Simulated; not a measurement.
Results of PBEsol (PAW) for antifluorite Li₂S.

Settings: plane-wave cutoff 520 eV, 10×10×10 k mesh, scalar-relativistic PAW data made under PBE.

The cell has the measured lattice: a = 5.710 Å, b = 5.710 Å, c = 5.710 Å, α = 90.00°, β = 90.00°, γ = 90.00°.

Task: Give the computed Poisson ratio, Voigt–Reuss–Hill bulk modulus, elastic constant C44, Young modulus, elastic constant C11 and elastic constant C12.

Result: 
Poisson ratio: 0.168
Voigt–Reuss–Hill bulk modulus: 37.6 GPa
elastic constant C44: 32.0 GPa
Young modulus: 74.9 GPa
elastic constant C11: 80.5 GPa
elastic constant C12: 16.1 GPa

Note: the cell isn't this level's own, so it is under some stress, which shifts stiffness and frequencies.

Elastic constants are with the ions relaxed.

Computed values are for the static lattice.

Cost on a shared machine: about 50 core-seconds (a rough figure).
